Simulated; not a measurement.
# Ge: uniaxial strain ε_xx = −0.90 %

Start from Ge in the diamond structure (space group Fd-3m, No. 227; a = 5.7612 Å). Axes: x, y, z lie along the cube axes.

The change: the cell is compressed by 0.90 % along x with no lateral relaxation, atoms relaxed at fixed cell.

Method: PBE, PAW, cutoff 420 eV, no spin-orbit coupling. k-mesh 10×10×10 (Γ-centred); smearing 0.05 eV (Fermi–Dirac).

```csv
quantity,base,changed,shift
volume per atom,23.90 Å³,23.69 Å³,-0.215 Å³
space group,Fd-3m (No. 227),I4_1/amd (No. 141),–
shortest interatomic distance,2.495 Å,2.487 Å,-0.0075 Å
energy relative to the base (free energy F),0 meV/atom,+0.6 meV/atom,+0.6 meV/atom
band gap (uncertain: the edges found look like a band crossing or inverted bands; the changed cell),zero,0.07 eV,–
"stress (xx, yy, zz, yz, xz, xy; compression positive) (rough)",–,"(0.9, 0.4, 0.4, 0.0, 0.0, 0.0) GPa",–
```

Final structure:

```xyz
2
Lattice="0.0000 2.8806 2.8806 2.8547 0.0000 2.8806 2.8547 2.8806 0.0000" Properties=species:S:1:pos:R:3 pbc="T T T"
Ge     0.0000     0.0000     0.0000
Ge     1.4273     1.4403     1.4403
```

Without a gap, meshes like the base's 10×10×10 leave anisotropic stresses uncertain by several tenths of a GPa, and small strain energies with them. Whether these cells are dynamically stable was not tested. The zero or small gap of Ge can change with the level of theory.
